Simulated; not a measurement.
Start from MoTe2 in the 2H-MoS2 type structure (space group P6_3/mmc, No. 194; a = 3.4967 Å, c = 13.6973 Å; layered, stacked along the Cartesian z axis).

Modification: a free-standing slab of 1 layer (3 atoms, 3 a layer) is cut normal to the stacking axis, with 15 Å of vacuum and the in-plane cell relaxed.

Levels (PAW, earlier PAW set): PBE-D3(BJ) (420 eV, without spin-orbit coupling); r2SCAN (500 eV, scalar-relativistic without spin-orbit coupling); HSE06 (420 eV, no spin-orbit coupling); PBE+SOC (420 eV, noncollinear with spin-orbit coupling).

At the geometry relaxed with PBE-D3(BJ), these levels gave the following band gaps, in shuffled order: (a) 1.63 eV, (b) 1.05 eV, (c) 1.27 eV, (d) 1.19 eV.

**Question.** Match each gap to its level.

**Answer.** (a) HSE06; (b) PBE+SOC; (c) r2SCAN; (d) PBE-D3(BJ).

Single points use the geometry relaxed with PBE-D3(BJ). HSE06 gaps are upper bounds (no full band path). The spin-orbit shifts are approximate. Spin-orbit coupling, missing from the scalar runs, can matter with Te. Whether these cells are dynamically stable was not tested. The program warned that a D3 coordination switch lies within reach, so dispersion energies are less smooth here.
